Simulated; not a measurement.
**SrO under a change: Te on a O site**

The parent structure is a 16-atom supercell of SrO in the rock salt structure (space group Fm-3m, No. 225; a = 5.195 Å) at its relaxed geometry.

Modification: one O atom is replaced by Te, atoms relaxed at fixed cell, starting from a slightly rattled geometry.

Calculations: plane-wave PAW DFT at the PBE level (unnamed code 420 eV), spin-orbit coupling left out. Γ-centred 4×4×4 mesh, Fermi–Dirac width 0.01 eV.

The pressure goes from zero to 12.6 GPa.

Final structure:

```
CELL_PARAMETERS angstrom
      0.00000     5.19500     5.19500
      5.19500     0.00000     5.19500
      5.19500     5.19500     0.00000
ATOMIC_POSITIONS crystal
  Te 0.99942 0.00069 0.00100
  O  0.99944 0.00068 0.50100
  O  0.99944 0.50070 0.00101
  O  0.99940 0.50070 0.50101
  O  0.49940 0.00069 0.00100
  O  0.49944 0.00069 0.50099
  O  0.49944 0.50068 0.00100
  O  0.49941 0.50068 0.50101
  Sr 0.24941 0.25069 0.25101
  Sr 0.26907 0.27037 0.73143
  Sr 0.26905 0.73106 0.27072
  Sr 0.26919 0.73103 0.73134
  Sr 0.72963 0.27032 0.27070
  Sr 0.72983 0.27032 0.73127
  Sr 0.72980 0.73097 0.27060
  Sr 0.74944 0.75067 0.75101
```

The cell is small, so the values are those of an ordered compound at a high defect concentration; dilute-limit values will differ. Te has the same valence as O, so the cell stays closed-shell: the spin-polarised run, started with a small moment on Te, ends with 0.0 μB.
